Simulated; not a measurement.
A structure of fcc Pt (0 0 1) on tetragonal BaTiO3 (0 0 1) (film strained to the substrate, faces as cut) off equilibrium:

```xyz
32
Lattice="3.9857 0.0000 0.0120 0.0000 3.9857 -0.0042 1.7521 0.6322 30.4826" Properties=species:S:1:pos:R:3 pbc="T T T"
Ba     4.1668     3.9564     1.5047
Ti     2.1427     1.9705     3.6213
O      2.1132     1.9743     1.8064
O      2.0465     3.9763     3.7776
O      4.0433     1.9845     3.7890
Ba     4.0733     3.9683     5.7763
Ti     2.0957     1.9682     7.8127
O      2.0457     1.9774     5.9577
O      2.0104     3.9712     7.9639
O      3.9934     1.9761     7.9731
Ba     4.0575     3.9471     9.9678
Ti     2.0909     1.9239    11.9899
O      2.0280     1.9779    10.1216
O      1.9947     4.0227    12.1435
O      3.9773     2.0202    12.1492
Ba     4.0601     3.9532    14.2050
Ti     2.1027     1.9331    16.1039
O      2.0070     2.0220    14.2509
O      1.9711     4.0860    16.2451
O      3.9393     2.0727    16.2446
Pt     4.7088     4.2712    21.0811
Pt     2.7205     2.2800    21.0748
Pt     2.7114     4.2601    19.1439
Pt     4.7182     2.2587    19.1499
Pt     4.6810     4.2952    25.0410
Pt     2.6888     2.3032    25.0375
Pt     2.7134     4.2865    23.0556
Pt     4.7073     2.2933    23.0646
Pt     4.5758     4.3020    28.9589
Pt     2.6012     2.3185    28.9503
Pt     2.6366     4.3024    27.0216
Pt     4.6347     2.3069    27.0280
```

The numbers are results of PBE (plane waves to 420 eV, PAW), not measurements. Scalar-relativistic, without spin–orbit coupling; the runs are not spin-polarised. Its k-point mesh 8×8×1, Fermi–Dirac width 0.05 eV.

Task: What forces act on the atoms (eV/Å, in the order given), and what is the pressure?

Result: 
```json
[
 {"atom": "Ba1", "Fx": "0.019", "Fy": "-0.009", "Fz": "0.810"},
 {"atom": "Ti2", "Fx": "0.049", "Fy": "-0.025", "Fz": "0.022"},
 {"atom": "O3", "Fx": "-0.097", "Fy": "0.007", "Fz": "-0.276"},
 {"atom": "O4", "Fx": "0.025", "Fy": "-0.004", "Fz": "-0.119"},
 {"atom": "O5", "Fx": "0.007", "Fy": "-0.009", "Fz": "-0.106"},
 {"atom": "Ba6", "Fx": "0.008", "Fy": "-0.004", "Fz": "0.095"},
 {"atom": "Ti7", "Fx": "0.077", "Fy": "-0.023", "Fz": "-0.323"},
 {"atom": "O8", "Fx": "0.033", "Fy": "-0.006", "Fz": "0.208"},
 {"atom": "O9", "Fx": "0.016", "Fy": "0.005", "Fz": "0.039"},
 {"atom": "O10", "Fx": "-0.004", "Fy": "-0.002", "Fz": "0.041"},
 {"atom": "Ba11", "Fx": "-0.046", "Fy": "0.039", "Fz": "0.028"},
 {"atom": "Ti12", "Fx": "0.033", "Fy": "-0.021", "Fz": "-0.439"},
 {"atom": "O13", "Fx": "0.000", "Fy": "0.029", "Fz": "0.282"},
 {"atom": "O14", "Fx": "0.026", "Fy": "0.002", "Fz": "0.055"},
 {"atom": "O15", "Fx": "0.009", "Fy": "-0.022", "Fz": "0.057"},
 {"atom": "Ba16", "Fx": "-0.107", "Fy": "0.114", "Fz": "-0.364"},
 {"atom": "Ti17", "Fx": "-0.288", "Fy": "0.289", "Fz": "-0.523"},
 {"atom": "O18", "Fx": "0.088", "Fy": "-0.090", "Fz": "0.659"},
 {"atom": "O19", "Fx": "0.103", "Fy": "-0.265", "Fz": "0.487"},
 {"atom": "O20", "Fx": "0.366", "Fy": "0.021", "Fz": "0.488"},
 {"atom": "Pt21", "Fx": "-0.028", "Fy": "-0.010", "Fz": "0.148"},
 {"atom": "Pt22", "Fx": "-0.107", "Fy": "-0.029", "Fz": "0.183"},
 {"atom": "Pt23", "Fx": "-0.060", "Fy": "0.002", "Fz": "-0.439"},
 {"atom": "Pt24", "Fx": "-0.030", "Fy": "0.027", "Fz": "-0.366"},
 {"atom": "Pt25", "Fx": "-0.036", "Fy": "-0.006", "Fz": "0.018"},
 {"atom": "Pt26", "Fx": "-0.023", "Fy": "-0.009", "Fz": "0.053"},
 {"atom": "Pt27", "Fx": "-0.035", "Fy": "-0.013", "Fz": "-0.066"},
 {"atom": "Pt28", "Fx": "-0.064", "Fy": "-0.001", "Fz": "-0.071"},
 {"atom": "Pt29", "Fx": "0.120", "Fy": "0.023", "Fz": "-0.190"},
 {"atom": "Pt30", "Fx": "0.025", "Fy": "-0.028", "Fz": "-0.053"},
 {"atom": "Pt31", "Fx": "-0.063", "Fy": "0.020", "Fz": "-0.215"},
 {"atom": "Pt32", "Fx": "-0.015", "Fy": "-0.004", "Fz": "-0.123"}
]
```

Pressure: -2.02 GPa.
